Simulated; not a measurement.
```
CELL_PARAMETERS angstrom
      0.00000     2.64511     2.64511
      2.64511     0.00000     2.64511
      2.64511     2.64511     0.00000
ATOMIC_POSITIONS crystal
  Cl 0.75000 0.75000 0.75000
  Cu 0.00000 0.00000 0.00000
```

No spin polarisation.

A single point on CuI with a change (I → Cl), its geometry relaxed with PBEsol.

All numbers come from an electronic-structure code, r2SCAN, PAW, cutoff 500 eV, no spin-orbit coupling. Γ-centred 11×11×11 mesh, Fermi–Dirac width 0.05 eV.

Task: Predict the gap character, hole mass, electron mass and band gap.

Result: The gap character is direct at Γ and the hole mass (degenerate bands, along [100]) comes out as 0.60, 1.4, 1.4 mₑ (at Γ). The electron mass is 0.27 mₑ (at Γ). The band gap is 1.06 eV.

Single points use the geometry relaxed with PBEsol. Masses are band curvatures over ±0.01 Å⁻¹ around the edge. Stability against distortions was not tested. No Hubbard U is applied. The final runs are not spin-polarised. The cell was made from CuI by this change: I → Cl.
